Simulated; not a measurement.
TiAl₃ (I4/mmm, No. 139), treated with PBEsol (plane waves, PAW).

Numerical settings: plane-wave cutoff 520 eV, 24×24×24 k mesh, Fermi–Dirac smearing of 0.033 eV width, no spin polarisation, scalar-relativistic PAW data made under PBE.

Computed at the level's own relaxed cell.

Elastic tensor (GPa, Voigt notation, ions relaxed):

```
  202.1    90.2    47.4     0.0     0.0     0.0
   90.2   202.1    47.4     0.0     0.0     0.0
   47.4    47.4   230.0     0.0     0.0     0.0
    0.0     0.0     0.0   100.1     0.0     0.0
    0.0     0.0     0.0     0.0   100.1     0.0
    0.0     0.0     0.0     0.0     0.0   136.5
```

### Question
Work out the Voigt, Reuss and Hill averages of the bulk and shear moduli, Young's modulus and Poisson's ratio from the printed constants.

### Answer
K_V = [C11 + C22 + C33 + 2(C12 + C13 + C23)]/9 = [634.2 + 2 × 185.0]/9 = 111.6 GPa. G_V = [634.2 − 185.0 + 3 × 336.7]/15 = 97.3 GPa. From the compliances S = C⁻¹, K_R = 111.5 and G_R = 89.5 GPa. Hill means: K = 111.5, G = 93.4 GPa. E = 9KG/(3K + G) = 219 GPa, ν = (3K − 2G)/(6K + 2G) = 0.17, K/G = 1.19.
